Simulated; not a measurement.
Consider TiGeO₃ (space group R-3, No. 148; a cell from a computed database, its experimental status unchecked; layered, stacked along the Cartesian z axis).

```yaml
crystal:
  lattice:
    - [2.48852, 1.43675, 6.58279]
    - [-2.48852, 1.43675, 6.58279]
    - [0.00000, -2.87350, 6.58279]
  atoms:
    - { symbol: Ti, position: [0.17267, 0.17267, 0.17267] }
    - { symbol: Ti, position: [0.82733, 0.82733, 0.82733] }
    - { symbol: Ge, position: [0.39709, 0.39709, 0.39709] }
    - { symbol: Ge, position: [0.60291, 0.60291, 0.60291] }
    - { symbol: O, position: [0.78862, 0.10592, 0.44416] }
    - { symbol: O, position: [0.21138, 0.89408, 0.55584] }
    - { symbol: O, position: [0.10592, 0.44416, 0.78862] }
    - { symbol: O, position: [0.89408, 0.55584, 0.21138] }
    - { symbol: O, position: [0.44416, 0.78862, 0.10592] }
    - { symbol: O, position: [0.55584, 0.21138, 0.89408] }
```

Cartesian axes are those of the cell as printed.

Method: PBEsol, PAW, 420 eV (spin-orbit coupling left out).

For the base:

Band gap: 1.13 eV
Volume per atom: 14.12 Å³
Gap character: indirect, Γ → k = (0.125, 1/4, -1/4) in the run's primitive reciprocal basis

Now apply this change: biaxial strain +0.72 %, plane normal [001], relaxed out of plane (Cartesian); in-plane vectors clamped, the third vector and the atoms free.

Task: What happens to the band gap, volume per atom and gap character?

Result: The band gap rises by 0.044 eV (1.13 eV → 1.18 eV); the volume per atom rises by 0.14 Å³ (14.12 Å³ → 14.26 Å³); the gap character doesn't change: it stays indirect, from Γ to the same k-point of the mesh. The strained run's differently chosen primitive cell merely labels that point (0.125, -3/8, 1/4).

Stability against distortions was not tested. All final runs are without spin polarisation. No dispersion term is included in the PBEsol runs.
